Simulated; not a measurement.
Start of a relaxation of In-slab on WS2 (a run towards one local minimum of the spacing) (WS2 trigonal-prismatic (1H); facing In atop S, held by symmetry; layers strained to one cell):

```
CELL_PARAMETERS angstrom
      3.15936     0.00000     0.00000
     -1.57968     2.73608     0.00000
      0.00000     0.00000    32.18100
ATOMIC_POSITIONS crystal
  S  0.66667 0.33333 0.27967
  W  0.33333 0.66667 0.32845
  S  0.66667 0.33333 0.37724
  In 0.66667 0.33333 0.46736
  In 0.00000 0.00000 0.55168
  In 0.33333 0.66667 0.63600
  In 0.66667 0.33333 0.72032
```

The numbers are results of PBE+D3(BJ) (plane waves to 420 eV, PAW), not measurements. No spin–orbit coupling. Its k-point mesh 15×15×1, Fermi–Dirac width 0.05 eV. A dipole correction is on.

Held fixed: the whole cell; x and y of atoms 6, 7 are held; free forces relaxed under 0.012 eV/Å.

Problem. What does it relax into, and how much energy is released?

Solution. The energy falls by 0.091 eV, and the end has space group P3m1, which the start had and the run cannot lower; the largest move of an atom within the cell is 0.549 Å (In7).

```
CELL_PARAMETERS angstrom
      3.15936     0.00000     0.00000
     -1.57968     2.73608     0.00000
      0.00000     0.00000    32.18100
ATOMIC_POSITIONS crystal
  S  0.66667 0.33333 0.26868
  W  0.33333 0.66667 0.31768
  S  0.66667 0.33333 0.36677
  In 0.66667 0.33333 0.46651
  In 0.00000 0.00000 0.55715
  In 0.33333 0.66667 0.64655
  In 0.66667 0.33333 0.73738
```
